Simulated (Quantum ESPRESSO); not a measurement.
## A short convergence ladder for Rh (Fm-3m, 1 atom in the cell)

```
Rh
1.0
    0.00000     1.90950     1.90950
    1.90950     0.00000     1.90950
    1.90950     1.90950     0.00000
Rh
1
Direct
  0.00000   0.00000   0.00000
```

Base method: PBE, PSlibrary PAW (PBE, semicore) pseudopotentials (plane waves; Quantum ESPRESSO).

Base settings: ecutwfc = 60 Ry; ecutrho = 420 Ry; occupations = smearing; smearing = fermi-dirac; degauss = 0.0073499 Ry; potentials = {Rh: Rh.pbe-spn-kjpaw_psl.1.0.0.UPF}; K_POINTS = automatic 15 15 15 0 0 0; conv_thr = 1e-10 Ry; mixing_beta = 0.7.

The count of work is k-points × plane waves × bands × iterations, taken for the perfect supercell before the atom is removed; it is no time. Core times come from one kind of shared machine, to one figure; runs under 30 s give none.

**The size of a vacancy's supercell**

On Rh (Fm-3m, 2 atoms in the cell), and larger cells.

Steps: 2 x 1 x 1 supercell, one Rh atom taken out, nothing relaxed; 2 x 2 x 1 supercell, one Rh atom taken out, nothing relaxed; and so on, with the mesh thinned in proportion.

Only quantities that move along the ladder and can be compared are tabulated.

```csv
atoms,unrelaxed vacancy energy (eV),count of work / last,core time / last (rough)
2,1.774,0.88,0.4
4,2.064,2.1,1
8,1.930,1.0,1
```

Smallest size that holds the unrelaxed vacancy energy within 0.1 eV: not settled: the last two steps still differ by 0.13 eV, over half the tolerance, so the ladder does not show it.

On the base run: the starting cell has typed, rounded lattice constants, without a prior relaxation at this level. Its lattice was rescaled by up to half a per cent. Spin polarisation is off.
